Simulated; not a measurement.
The parent structure is SnS₂ in the CdI2 type structure (space group P-3m1, No. 164; layered, stacked along the Cartesian z axis).

```
CELL_PARAMETERS angstrom
      3.66939     0.00000     0.00000
     -1.83470     3.17779     0.00000
      0.00000     0.00000     5.80621
ATOMIC_POSITIONS crystal
  Sn 0.00000 0.00000 0.00000
  S  0.33333 0.66667 0.25460
  S  0.66667 0.33333 0.74540
```

Cartesian axes are those of the cell as printed.

The values are results of PBE-D3(BJ), no spin-orbit coupling, not measurements.

Perturbation: strain tensor (xx, yy, zz, yz, xz, xy) = (+1.30, −0.62, −0.72, −1.21, +0.28, −0.39) %; the atoms relax in the strained cell.

Predict the new energy relative to the base.

The energy increases by 2.2 meV/atom.

How does this affect the stress?

The stress (xx, yy, zz, yz, xz, xy; compression positive) amounts to (-1.26, 0.51, 0.17, 0.32, -0.07, 0.38) GPa.

Stability against distortions was not tested.
